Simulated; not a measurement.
```
CELL_PARAMETERS angstrom
      3.54750     0.00000     0.00000
     -1.77375     3.07223     0.00000
      0.00000     0.00000     5.57597
ATOMIC_POSITIONS crystal
  Hf 0.00000 0.00000 0.00000
  S  0.66667 0.33333 0.73804
  S  0.33333 0.66667 0.26196
```

These are PBEsol+D3BJ with spin-orbit coupling, rigid bands (plane waves, PAW) values and carry that method's errors. Condition of this run: spin-orbit coupling switched on. Geometry: cell and atoms relaxed with PBEsol+d3bj.

Q: What conductivity effective mass do dilute electrons have at 300 K?

A: 0.40 (x), 0.40 (y), 1.31 (z) mₑ.

Q: Predict the hole conductivity mass (n e² τ/σ) at 300 K, by direction if it differs.

A: 1.70 (x), 1.70 (y), 0.21 (z) mₑ.

Q: And the band gap?

A: 0.44 eV at this level; semilocal functionals usually fall short of the measured gap.

Rigid bands, one relaxation time for all states, no polarons. Geometry: cell and atoms relaxed with PBEsol+D3(BJ).

Computed structure with no diffraction record at hand here (it may be known, metastable or hypothetical): HfS2 (P-3m1). PBEsol with a dispersion correction tends to overbind, so the cell can be several per cent short: HfS2 (P-3m1).
